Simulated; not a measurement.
Starting structure for the (110) surface of silicon, C on one of 2 surface atoms, H on every dangling bond (bottom of the slab: built like the top, H on every dangling bond, free).

```
CELL_PARAMETERS angstrom
      3.86787     0.00000     0.00000
      0.00000     5.47000     0.00000
      0.00000     0.00000    32.00000
ATOMIC_POSITIONS crystal
  Si 0.00000 0.00000 0.28847
  Si 0.50000 0.75000 0.28847
  Si 0.50000 0.50000 0.34891
  Si 0.00000 0.25000 0.34891
  Si 0.00000 0.00000 0.40935
  Si 0.50000 0.75000 0.40935
  Si 0.50000 0.50000 0.46978
  Si 0.00000 0.25000 0.46978
  Si 0.00000 0.00000 0.53022
  Si 0.50000 0.75000 0.53022
  Si 0.50000 0.50000 0.59065
  Si 0.00000 0.25000 0.59065
  Si 0.00000 0.00000 0.65109
  Si 0.50000 0.75000 0.65109
  C  0.50000 0.50000 0.71152
  Si 0.00000 0.25000 0.71152
  H  0.00000 0.15621 0.25071
  H  0.50000 0.59379 0.25071
  H  0.50000 0.61927 0.74036
  H  0.00000 0.09379 0.74929
```

These are PBE (plane waves to 420 eV, PAW) values and carry that method's errors.

Model: 20-atom slab, 16.0 Å thick at the start with caps and adatoms, 7x5x1 mesh, Fermi-Dirac 0.025 eV, dipole correction, 4 atoms held, the rest relaxed; symmetry of the start imposed; no spin, no spin-orbit, no U. Held atoms (counted from 1): 7, 8, 9, 10.

Q: Which atoms move most when this structure relaxes, how far, and what energy is gained?

A: the energy falls by 1.55 eV. In PBE it is, or lies within 0.01 eV a 1x1 cell of, the lowest of the 2 structures of its composition computed so far; subsurface sites and larger cells were not tried. Moves over a fifth of the largest (Å, atoms counted from 1):

```csv
atom,Δx,Δy,Δz
H20,0.00,0.84,-0.11
Si16,0.00,0.42,-0.34
C15,0.00,0.03,-0.45
H19,0.00,-0.07,-0.41
```

Path of the relaxation:

| step | E − E_final (eV) | largest force component (eV/Å) |
|---|---|---|
| 1 | 1.549 | 3.216 |
| 2 | 0.554 | 1.027 |
| 3 | 0.216 | 0.725 |
| 4 | 0.071 | 0.397 |
| 5 | 0.014 | 0.177 |
| 6 | 0.000 | 0.063 |
| 7 | 0.000 | 0.027 |
| 8 | 0.000 | 0.008 |
